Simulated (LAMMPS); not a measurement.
Size series of Si (diamond structure), shape sphere, heated in steps at 2.5e+12 K/s, fast enough to overshoot.

Method: classical MD, pair style tersoff, file SiC_1994.tersoff; code LAMMPS.

| atoms | melting temperature |
|---|---|
| 87 | - |
| 175 | about 2000 K (steps of 51 K) |
| 705 | about 2400 K (steps of 51 K) |
| 1683 | about 2510 K (steps of 51 K) |

Caution (row 87): the potential energy dips on heating as the particle rearranges, so no melting point is read from it. The particles of 175 and 705 atoms also show such dips, but well below the melting temperatures given, so they had rearranged before they melted.
